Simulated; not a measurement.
```
CELL_PARAMETERS angstrom
      0.00000     4.49853     4.49853
      4.49853     0.00000     4.49853
      4.49853     4.49853     0.00000
ATOMIC_POSITIONS crystal
  Zr 0.00000 0.00000 0.00000
  Zr 0.00000 0.00000 0.50000
  Zr 0.00000 0.50000 0.00000
  Ta 0.00000 0.50000 0.50000
  Zr 0.50000 0.00000 0.00000
  Ta 0.50000 0.00000 0.50000
  Ta 0.50000 0.50000 0.00000
  Ta 0.50000 0.50000 0.50000
  N  0.25433 0.25433 0.25433
  N  0.25433 0.25433 0.73700
  N  0.25433 0.73700 0.25433
  N  0.26300 0.74567 0.74567
  N  0.73700 0.25433 0.25433
  N  0.74567 0.26300 0.74567
  N  0.74567 0.74567 0.26300
  N  0.74567 0.74567 0.74567
```

The mixing enthalpy is taken against the end members in the rock salt type (which need not be the stable form of TaN), relaxed in the same cell and mesh, with TaN held in the symmetric form, which may not be a minimum.

Computed with PBE (plane waves to 420 eV, PAW). Spin–orbit coupling is left out; the runs are not spin-polarised. Its k-point mesh 5×5×5, Fermi–Dirac width 0.05 eV.

The cell above is the relaxed one. Work out from it the composition, order, volume per atom and bond lengths of the alloy, and give its mixing enthalpy and departure from Vegard's line.

A 16-atom cell of (Zr,Ta)N started in the rock salt structure, site fractions Zr 0.500, Ta 0.500, short-range order 0.00 in the first shell of the mixed sites (0 is random, a negative value favours unlike neighbours), space group Fd-3m at the end, an ordered arrangement that its symmetry holds.
| Item | Value |
|---|---|
| volume per atom | 11.38 Å³ |
| N–Zr bonds | 2.289 Å on average, from 2.289 to 2.289 (24) |
| N–Ta bonds | 2.211 Å on average, from 2.211 to 2.211 (24) |
| mixing enthalpy per site of the mixed sublattice | -58 meV |
| departure of the mean lattice parameter from Vegard's line | -0.2 % |
